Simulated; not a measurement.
Base system: TaN in the rock salt structure (space group Fm-3m, No. 225; a = 4.416 Å; relaxed with 0.1 eV smearing). Axes: x, y, z lie along the cube axes.

Level of theory: PBE/PAW, spin-orbit coupling left out, earlier PAW set.

Base values:

| Property | Result |
|---|---|
| Pressure | 0.0 GPa |

The change: compressive biaxial strain of 3.63 % in the plane normal to [001], as in epitaxy on a mismatched substrate; the out-of-plane cell vector and the atoms relax.

**Question.** How does this affect the energy relative to the base?

**Answer.** The energy goes up by 80 meV/atom.

**Question.** What happens to the ratio −ε⊥/ε∥?

**Answer.** The ratio −ε⊥/ε∥ amounts to 0.56.

**Question.** What does the calculation give for the pressure after the change?

**Answer.** The pressure (mean of the normal stresses, compression positive) goes from zero to 23.1 GPa.

Whether these cells are dynamically stable was not tested. The final runs are not spin-polarised. This is not the structure that TaN has at room temperature and ambient pressure.
